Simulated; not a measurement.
A structure of (SrS)6/(PbS)6 rock salt (001) superlattice on SrS +1.0% off equilibrium:

```
CELL_PARAMETERS angstrom
      4.32572     0.00000     0.00000
      0.00000     4.32572     0.00000
      0.00000     0.00000    35.78120
ATOMIC_POSITIONS crystal
  Sr 0.00000 0.00000 0.00000
  S  0.50000 0.50000 0.00000
  Sr 0.50000 0.50000 0.08405
  S  0.00000 0.00000 0.08405
  Sr 0.00000 0.00000 0.16809
  S  0.50000 0.50000 0.16809
  Sr 0.50000 0.50000 0.25214
  S  0.00000 0.00000 0.25214
  Sr 0.00000 0.00000 0.33618
  S  0.50000 0.50000 0.33618
  Sr 0.50000 0.50000 0.42023
  S  0.00000 0.00000 0.42023
  Pb 0.00000 0.00000 0.50356
  S  0.50000 0.50000 0.50356
  Pb 0.50000 0.50000 0.58618
  S  0.00000 0.00000 0.58618
  Pb 0.00000 0.00000 0.66880
  S  0.50000 0.50000 0.66880
  Pb 0.50000 0.50000 0.75142
  S  0.00000 0.00000 0.75142
  Pb 0.00000 0.00000 0.83405
  S  0.50000 0.50000 0.83405
  Pb 0.50000 0.50000 0.91667
  S  0.00000 0.00000 0.91667
```

Method: PBE (plane waves to 420 eV, PAW). Scalar-relativistic, without spin–orbit coupling. Its k-point mesh 7×7×1, Fermi–Dirac width 0.01 eV.

What forces act on the atoms (eV/Å, in the order given), and what is the pressure?


```
atom     Fx     Fy      Fz
----  -----  -----  ------
Sr1   0.000  0.000  -0.106
S2    0.000  0.000   0.145
Sr3   0.000  0.000   0.017
S4    0.000  0.000   0.014
Sr5   0.000  0.000  -0.002
S6    0.000  0.000  -0.003
Sr7   0.000  0.000   0.002
S8    0.000  0.000   0.003
Sr9   0.000  0.000  -0.017
S10   0.000  0.000  -0.014
Sr11  0.000  0.000   0.106
S12   0.000  0.000  -0.145
Pb13  0.000  0.000   0.038
S14   0.000  0.000  -0.139
Pb15  0.000  0.000   0.040
S16   0.000  0.000  -0.020
Pb17  0.000  0.000   0.008
S18   0.000  0.000  -0.003
Pb19  0.000  0.000  -0.008
S20   0.000  0.000   0.003
Pb21  0.000  0.000  -0.040
S22   0.000  0.000   0.020
Pb23  0.000  0.000  -0.038
S24   0.000  0.000   0.139
```

Pressure: -0.67 GPa.
